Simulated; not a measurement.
BP under a change: uniaxial strain ε_zz = −0.58 %

The reference is BP in the zinc blende structure (space group F-43m, No. 216; a = 4.5366 Å). Axes: x, y, z lie along the cube axes.

Perturbation: uniaxial strain ε_zz = −0.58 %, all other strain components held at zero; the atoms relax in the strained cell.

All numbers come from r2SCAN, no spin-orbit coupling. Settings: 12×12×12 k-points, 0.05 eV Fermi–Dirac smearing.

```json
[
 {"quantity": "volume per atom", "base": "11.67 Å³", "changed": "11.60 Å³", "shift": "-0.07 Å³"},
 {"quantity": "space group", "base": "F-43m (No. 216)", "changed": "I-4m2 (No. 119)", "shift": "–"},
 {"quantity": "shortest interatomic distance", "base": "1.964 Å", "changed": "1.961 Å", "shift": "-0.0038 Å"},
 {"quantity": "energy relative to the base (free energy F)", "base": "0 meV/atom", "changed": "+0.4 meV/atom", "shift": "+0.4 meV/atom"},
 {"quantity": "pressure (mean of the normal stresses, compression positive)", "base": "-0.01 GPa", "changed": "0.99 GPa", "shift": "+1.00 GPa"},
 {"quantity": "band gap", "base": "1.41 eV", "changed": "1.31 eV", "shift": "-0.10 eV"},
 {"quantity": "gap character", "base": "–", "changed": "indirect, Γ → k = (0.417, 0.417, 0) in the run's primitive reciprocal basis", "shift": "–"},
 {"quantity": "electron mass", "base": "1.3 mₑ along k, 0.22 mₑ across (off the special points)", "changed": "1.3 mₑ along k, 0.22 mₑ across (off the special points)", "shift": "–"},
 {"quantity": "hole mass", "base": "–", "changed": "0.32 mₑ along z, 0.24 mₑ across (at Γ)", "shift": "–"},
 {"quantity": "valence-band top at Γ (three highest levels, from the VBM)", "base": "0.00, 0.00, 0.00 eV", "changed": "0.00, -0.06, -0.06 eV", "shift": "–"},
 {"quantity": "valley order (the lowest conduction-band minima on the path, energy above the VBM, named in the base's zone)", "base": "a point along ⟨100⟩, about 1.2 Å⁻¹ from Γ 1.41 eV", "changed": "a point along [001], about 1.1 Å⁻¹ from Γ 1.33 eV; a point along [100], about 1.1 Å⁻¹ from Γ 1.40 eV", "shift": "–"},
 {"quantity": "stress (xx, yy, zz, yz, xz, xy; compression positive)", "base": "–", "changed": "(0.43, 0.43, 2.10, 0.00, 0.00, 0.00) GPa", "shift": "–"}
]
```

Final structure:

```yaml
crystal:
  lattice:
    - [0.00000, 2.26829, 2.25514]
    - [2.26829, 0.00000, 2.25514]
    - [2.26829, 2.26829, 0.00000]
  atoms:
    - { symbol: P, position: [0.25000, 0.25000, 0.25000] }
    - { symbol: B, position: [0.00000, 0.00000, 0.00000] }
```

Effective masses come from finite differences of ±0.01 Å⁻¹. Along k means along the line from Γ to the band edge. The valley order is read at sampled path points, which are coarser in the strained cell: its valley energies can be a few hundredths of an eV too high (the [001] valley reaches 1.31 eV on the k-mesh, which is the band gap), and the apparent move from 1.2 to 1.1 Å⁻¹ comes from this sampling, not from the strain. Whether these cells are dynamically stable was not tested. Labels are those of the standard path for the cell's own space group.
